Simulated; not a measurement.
The starting structures come from a database of crystals and need not be the phases stable at ambient conditions.

**Evanescent states of SrSe (Fm-3m, rock salt, 2 atoms a cell, 31.0 Å³ an atom) along the normal of (111)**

Computed with r2SCAN (plane waves, PAW).

The gap is the functional's own, uncorrected, and κ follows it; spin-orbit coupling is left out. Mid-gap means the computed energy nearest the middle.

Energies count from the valence-band top; κ is the least over a 12×12 mesh across the current.

```json
[
 {"E (eV)": "0.07", "κ (1/Å)": "0.067", "where": "Γ"},
 {"E (eV)": "0.21", "κ (1/Å)": "0.113", "where": "Γ"},
 {"E (eV)": "0.35", "κ (1/Å)": "0.142", "where": "Γ"},
 {"E (eV)": "0.49", "κ (1/Å)": "0.163", "where": "Γ"},
 {"E (eV)": "0.63", "κ (1/Å)": "0.180", "where": "Γ"},
 {"E (eV)": "0.77", "κ (1/Å)": "0.193", "where": "Γ"},
 {"E (eV)": "0.91", "κ (1/Å)": "0.204", "where": "Γ"},
 {"E (eV)": "1.05", "κ (1/Å)": "0.212", "where": "Γ"},
 {"E (eV)": "1.19", "κ (1/Å)": "0.219", "where": "Γ"},
 {"E (eV)": "1.33", "κ (1/Å)": "0.224", "where": "Γ"},
 {"E (eV)": "1.47", "κ (1/Å)": "0.227", "where": "Γ"},
 {"E (eV)": "1.61", "κ (1/Å)": "0.229", "where": "Γ"},
 {"E (eV)": "1.75", "κ (1/Å)": "0.230", "where": "Γ"},
 {"E (eV)": "1.89", "κ (1/Å)": "0.229", "where": "Γ"},
 {"E (eV)": "2.03", "κ (1/Å)": "0.227", "where": "Γ"},
 {"E (eV)": "2.17", "κ (1/Å)": "0.212", "where": "off Γ"},
 {"E (eV)": "2.31", "κ (1/Å)": "0.184", "where": "off Γ"},
 {"E (eV)": "2.45", "κ (1/Å)": "0.148", "where": "off Γ"},
 {"E (eV)": "2.59", "κ (1/Å)": "0.093", "where": "off Γ"}
]
```

Question: How thick must the barrier be to attenuate the transmission by 10^4 when the electrodes' Fermi level lies at 1.33 eV, and what attenuation does that film give at 2.17 eV?

Answer: d = 4 ln 10 / (2 × 0.224) = 20.6 Å. At 2.17 eV it gives 4 × 0.212/0.224 = 3.8 decades.
